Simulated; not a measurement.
Base system: MgSe in the rock salt structure (space group Fm-3m, No. 225; a = 5.473 Å).

Now apply this change: every lattice vector is stretched by 2.22 %; the atoms relax in the strained cell.

Levels (PAW, earlier PAW set): r2SCAN (500 eV, no SOC); HSE06+SOC (420 eV, with spin-orbit coupling).

The geometry is relaxed with r2SCAN.

```
Item                                        Value
----------------------------  -------------------
r2SCAN band gap                           2.37 eV
r2SCAN valence-band top at Γ  0.00, 0.00, 0.00 eV
```

With HSE06+SOC at the same geometry, the band gap grows by 0.01 eV, from 2.37 eV to 2.38 eV; the valence-band top at Γ (three highest Kramers pairs, from the VBM) becomes 0.00, 0.00, -0.45 eV (r2SCAN: 0.00, 0.00, 0.00 eV). The threefold valence maximum splits by Δso ≈ 0.45 eV.

Single points use the geometry relaxed with r2SCAN. HSE06 was sampled on its mesh, a few special points and the semilocal edge points, so its gap is an upper bound. The spin-orbit shifts are approximate. No phonon test of stability was made.
